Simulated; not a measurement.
Input:

```
CELL_PARAMETERS angstrom
     -0.01662     2.26412     2.26412
      2.26412    -0.01662     2.26412
      2.26412     2.26412    -0.01662
ATOMIC_POSITIONS crystal
  B  0.99968 0.99968 0.99968
  P  0.25032 0.25032 0.25032
```

Method: r2SCAN with spin-orbit coupling, rigid bands (plane waves, PAW). Condition of this run: biaxial stress in (111) of -4 GPa (compression positive) (the target of the relaxation). Geometry: cell and atoms relaxed with PBEsol, then loaded as said.

Q: What conductivity effective mass do dilute electrons have at 300 K, from the conductivity averaged over directions?

A: 0.32 mₑ.

Q: What conductivity effective mass do dilute holes have at 300 K, from the conductivity averaged over directions?

A: 0.34 mₑ. This is an average: under this stress the holes are much lighter along [111] than in the (111) plane.

Q: And the band gap?

A: 1.35 eV at this level; semilocal functionals usually fall short of the measured gap.

Rigid bands, one relaxation time for all states, no polarons. Geometry: cell and atoms relaxed with PBEsol.
